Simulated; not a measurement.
Start of a relaxation of Bi2Se3 on Bi2Se3 (facing atoms over hollows or bridges):

```yaml
crystal:
  lattice:
    - [4.12556, 0.00000, 0.00000]
    - [-2.06278, 3.57284, 0.00000]
    - [0.00000, 0.00000, 35.90000]
  atoms:
    - { symbol: Se, position: [0.33333, 0.66667, 0.25070] }
    - { symbol: Bi, position: [0.66667, 0.33333, 0.29805] }
    - { symbol: Se, position: [0.00000, 0.00000, 0.35376] }
    - { symbol: Bi, position: [0.33333, 0.66667, 0.40947] }
    - { symbol: Se, position: [0.66667, 0.33333, 0.45682] }
    - { symbol: Se, position: [0.00000, 0.00000, 0.54318] }
    - { symbol: Bi, position: [0.33333, 0.66667, 0.59053] }
    - { symbol: Se, position: [0.66667, 0.33333, 0.64624] }
    - { symbol: Bi, position: [0.00000, 0.00000, 0.70195] }
    - { symbol: Se, position: [0.33333, 0.66667, 0.74930] }
```

Computed with PBE+D3(BJ) (plane waves to 420 eV, PAW). No spin–orbit coupling. Its k-point mesh 9×9×1, Fermi–Dirac width 0.01 eV. A dipole correction is on.

Held fixed: the whole cell; free forces relaxed under 0.012 eV/Å.

Task: What does it relax into, and how much energy is released?

Result: The energy falls by 0.309 eV, and the end has space group P-3m1, which the start had and the run cannot lower; the largest move of an atom within the cell is 0.659 Å (Se10).

```yaml
crystal:
  lattice:
    - [4.12556, 0.00000, 0.00000]
    - [-2.06278, 3.57284, 0.00000]
    - [0.00000, 0.00000, 35.90000]
  atoms:
    - { symbol: Se, position: [0.33333, 0.66667, 0.26906] }
    - { symbol: Bi, position: [0.66667, 0.33333, 0.31303] }
    - { symbol: Se, position: [0.00000, 0.00000, 0.36694] }
    - { symbol: Bi, position: [0.33333, 0.66667, 0.42068] }
    - { symbol: Se, position: [0.66667, 0.33333, 0.46478] }
    - { symbol: Se, position: [0.00000, 0.00000, 0.53522] }
    - { symbol: Bi, position: [0.33333, 0.66667, 0.57932] }
    - { symbol: Se, position: [0.66667, 0.33333, 0.63306] }
    - { symbol: Bi, position: [0.00000, 0.00000, 0.68697] }
    - { symbol: Se, position: [0.33333, 0.66667, 0.73094] }
```
